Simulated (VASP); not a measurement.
**KF: energy against strain**

KF (rock salt, Fm-3m, 19.909 Å³/atom and stress up to 0.02 GPa in the relaxed cell, cube axes along x, y and z) under a strain ε along a cube axis (axis z), the other axes held. PBE in VASP (plane waves, PAW), 600 eV, 10×10×10 Γ-centred mesh, Gaussian smearing 0.05 eV; ions are relaxed, or left where forces stay under 0.02 eV/Å, within the symmetry of each cell.

Here s stands for strain and y for E less E0.

| strain (%) | E less E0 (meV/atom) |
|---|---|
| -1.50 | 1.28 |
| -1.00 | 0.64 |
| -0.50 | 0.22 |
| 0.00 | 0.00 |
| 0.50 | -0.03 |
| 1.00 | 0.11 |
| 1.50 | 0.42 |
| 3.00 | ? |

**Question.** Fit y against s with a parabola, and predict the withheld value at s = 3.00.

**Answer.** Least squares gives y = 0.000 - 0.2779·s + 0.3776·s². Residuals (row less fit): 0.014, -0.015, -0.013, 0.000, 0.015, 0.010, -0.013; standard error 0.016 (degrees of freedom: 4). Twice the quadratic coefficient over the volume, 2 × 0.3776 meV × 10⁴ × 0.1602 / 19.909 Å³, is the elastic constant C11 = 61 ± 1 GPa (± standard error of the fit, which holds the terms cut off). The linear term is mostly an artefact of the basis, not a real stress in the relaxed cell: at a fixed cutoff the number of plane waves grows with the cell (Pulay stress), which lowers the energy of stretched cells and moves the minimum off zero strain. At the withheld row, y = 0.000 - 0.2779 × 3.0 + 0.3776 × 3.0² = 2.565 meV/atom. The calculation gives 2.21 meV/atom, 0.355 meV/atom below the prediction (15.8 % of the range of y in the table). The row lies outside the fitted rows, so this is an extrapolation. From the scatter of the fitted rows alone, a prediction at this place has a standard error of 0.063 meV/atom, so the miss is 5.6 times that.

A polynomial of degree 3 through the 12 other runs of the series gives 2.18 there, so most of the miss is curvature that the fit leaves out. Rows are the converged runs of the series near zero and its far end, less any whose ions stayed unrelaxed beside relaxed ones; series whose fitted rows scatter by over a few per cent of the range, as at a crossing or softening among them, aren't shown in this form. Most that stay on the fit to the last digits aren't either.
